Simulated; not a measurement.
Unnamed-code run on SnAu5 (R32, 6 atoms in the cell): self-consistent single point

Method: PBEsol, PAW files made with PBE (plane waves; the unnamed code).

Input:

Unnamed-code input:
```yaml
# SnAu5
crystal:
  lattice:
    - [2.525228, 1.457941, 4.864474]
    - [-2.525228, 1.457941, 4.864474]
    - [0.000000, -2.915882, 4.864474]
  atoms:
    - { symbol: Sn, position: [0.000000, 0.000000, 0.000000] }
    - { symbol: Au, position: [0.670147, 0.670147, 0.670147] }
    - { symbol: Au, position: [0.329853, 0.329853, 0.329853] }
    - { symbol: Au, position: [0.500000, 0.170765, 0.829235] }
    - { symbol: Au, position: [0.829235, 0.500000, 0.170765] }
    - { symbol: Au, position: [0.170765, 0.829235, 0.500000] }
basis:
  ecutwfc: 30.9 Ry
kpoints:
  mp_grid: { grid: [5, 5, 5] }
hamiltonian:
  xc: pbesol
  pseudopotentials: { paw: { folder: ./paw }, kind: paw }
scf:
  occupations: { method: gaussian, width: 0.0073 Ry }
output:
  forces: true
  eigenvalues: true
  stress: true
```

Output, abridged:

```
Pseudopotentials: kind: paw
Pseudopotential: Sn, paw, valence charge 14
Pseudopotential: Au, paw, valence charge 19
Crystal: 6 atoms, lattice volume = 107.455 Å³
Basis set: ecut = 420.4159175005146 eV, 2123 PW (Γ), exchange–correlation on 80×80×80 points (8 copies of the dense FFT grid, shifted against one another)
Bands: 66, of which v1, the nominal top of the filled ones, is band 55 counted from 1 (54 counted from 0)
Symmetry: 6 space group operations
Space group: R32 (ITA 155), of the structure as read, at distance tolerance 4.8e-5 Å
k-points: 19 of 125 (time reversal used)
PAW frozen core: Sn, regenerated for the run's functional, and the local potential with it
PAW frozen core: Au, regenerated for the run's functional, and the local potential with it
Initial density: superposition of atomic densities (chi_scale 0.1, normalization cell, long waves kept (reshape's long-wave potential 0.01 eV rms))
Initial wavefunctions: pseudopotential atomic-orbital guess
Eigensolver: davidson
Functional: x = pbesol(κ = 0.804, μ = 0.12345679012345678), c = pbesol(β = 0.046)
SCF iter   1: F=—  HF=-70998.836800 eV  |F-HF|=—  |Δ(HF+E_count)|=         —  Δρ=9.95e-2  dr2=1.69e1  ethr=3.10e-3  ⟨swp⟩=6.6  Hψ=4460  notcnv=0  defer=4
all-band conjugate gradients solve this SCF's bands
preconditioner: auto → Resta (q_TF=auto, 2.735 Å⁻¹)
SCF iter   2: F=—  HF=-70995.446545 eV  |F-HF|=—  |Δ(HF+E_count)|=    3.39e0  Δρ=4.56e-2  dr2=4.06e0  ethr=3.10e-3  ⟨swp⟩=3.0  Hψ=2126  notcnv=0  defer=93
SCF iter   3: F=—  HF=-70994.361171 eV  |F-HF|=—  |Δ(HF+E_count)|=    1.09e0  Δρ=8.70e-3  dr2=1.56e-1  ethr=3.10e-3  ⟨swp⟩=2.8  Hψ=1943  notcnv=0  defer=93
SCF iter   4: F=—  HF=-70994.318976 eV  |F-HF|=—  |Δ(HF+E_count)|=   4.22e-2  Δρ=1.25e-3  dr2=1.44e-3  ethr=1.43e-4  ⟨swp⟩=2.1  Hψ=1733  notcnv=0  defer=93
SCF iter   5: F=—  HF=-70994.318524 eV  |F-HF|=—  |Δ(HF+E_count)|=   4.52e-4  Δρ=3.19e-4  dr2=1.53e-4  ethr=1.32e-6  ⟨swp⟩=2.2  Hψ=1859  notcnv=0  defer=93
SCF iter   6: F=—  HF=-70994.318479 eV  |F-HF|=—  |Δ(HF+E_count)|=   4.44e-5  Δρ=8.20e-5  dr2=5.87e-6  ethr=1.40e-7  ⟨swp⟩=2.1  Hψ=1816  notcnv=0  defer=93
SCF iter   7: F=—  HF=-70994.318498 eV  |F-HF|=—  |Δ(HF+E_count)|=   1.89e-5  Δρ=1.30e-5  dr2=1.60e-7  ethr=5.38e-9  ⟨swp⟩=2.0  Hψ=1689  notcnv=0  defer=93
SCF iter   8: F=-70994.318498 eV  HF=-70994.318498 eV  |F-HF|=5.03e-9  |Δ(HF+E_count)|=   2.95e-9  Δρ=2.67e-6  dr2=8.34e-9  ethr=9.17e-11  ⟨swp⟩=10.9  Hψ=5922  notcnv=0
SCF 1 converged in 8 iterations: F = -70994.318498 eV  dr2 = 8.34e-9
SCF converged after 8 iterations
Free energy (F): -70994.318498 eV
Harris-Foulkes:  -70994.318498 eV  (|F-HF|=5.03e-9)
Internal energy: -70994.307807 eV  (E = F + TS)
E sigma→0 (E₀):  -70994.313153 eV
Entropy (-TS):   -0.010691 eV (-1.782 meV/atom)
Fermi energy:    19.235340 eV
--- Per-component energies (eV) ---
  E_band       = -1161.275702
  E_kinetic    = 3058.634141
  E_local      = -9737.065235  (includes V_loc(G=0)·N_el)
  E_nonlocal   = 653.528409
  E_hartree    = 4282.834191
  E_xc         = -1196.033350
  E_vxc        = -1386.747724  (∫ρ·V_xc dr)
  E_paw        = -52248.154640  (= ΣΔE_a)
  E_vpaw       = -2315.295845  (= ΣTr[D̂ρ^β])
  E_aug_tail   = 0.008429  (compensation charges beyond the density's cutoff)
  E_ewald      = -15809.892227
  E_core_change = 1.832474  (= ΣΔE_core)
  E_smearing   = -0.010691  (= −TS)
  E_closure    = 0.000000  (closes the sum)
  Σ components = -70994.318498   (vs F -70994.318498, Δ=0.00e0)
--- Forces (eV/Å), atoms counted from 1 ---
  atom   1  Sn     0.00000000     0.00000000    -0.00000000
  atom   2  Au     0.00000000     0.00000000    -0.03293132
  atom   3  Au     0.00000000    -0.00000000     0.03293132
  atom   4  Au    -0.02358012     0.04084196     0.00000000
  atom   5  Au    -0.02358012    -0.04084196    -0.00000000
  atom   6  Au     0.04716024     0.00000000    -0.00000000
  max |Σ_I F_I| component: 1.87e-16 eV/Å
--- Stress (GPa, compression-positive) ---
        1.838567       0.000000      -0.000000
        0.000000       1.838567       0.000000
       -0.000000       0.000000      -3.626615
  P = ⅓ Tr σ = 0.0168 GPa (0.168 kbar)
  The stress holds the Pulay correction. Without it, at fixed plane waves, as pw.x and ABINIT print it: P = -0.0227 GPa
--- Band table (eV; the first three rows and the last of 19) ---
  k-point 0: bands = ["-86.6922", "-86.6871", "-86.5540", "-86.5464", "-86.5464", "-38.0621", "-38.0621", "-38.0220", "-37.9915", "-37.9915", "-37.9763", "-37.9084", "-37.9054", "-37.9054", "-37.8684", "-37.8684", "-37.8641", "-37.8428", "-37.7707", [...]
  k-point 1: bands = ["-86.6918", "-86.6876", "-86.5532", "-86.5470", "-86.5467", "-38.0650", "-38.0564", "-38.0159", "-37.9955", "-37.9892", "-37.9784", "-37.9214", "-37.9093", "-37.8985", "-37.8760", "-37.8662", "-37.8419", "-37.8326", "-37.7884", [...]
  k-point 2: bands = ["-86.6908", "-86.6886", "-86.5511", "-86.5486", "-86.5472", "-38.0689", "-38.0454", "-38.0056", "-37.9999", "-37.9883", "-37.9833", "-37.9309", "-37.9064", "-37.8963", "-37.8753", "-37.8639", "-37.8333", "-37.8131", "-37.8109", [...]
  k-point 18: bands = ["-86.6917", "-86.6876", "-86.5532", "-86.5470", "-86.5467", "-38.0621", "-38.0543", "-37.9961", "-37.9874", "-37.9763", "-37.9732", "-37.9273", "-37.9122", "-37.9101", "-37.8905", "-37.8751", "-37.8435", "-37.8385", [...]
```

The run converged in 8 iterations.

The starting cell comes from a database of computed structures (which also holds hypothetical and non-ambient phases and stackings), without a prior relaxation at this level. Its lattice was rescaled by a random factor within 2.5 % of one. Spin-orbit coupling is off. The unnamed code's pressure includes its estimate of the finite-basis (Pulay) stress.
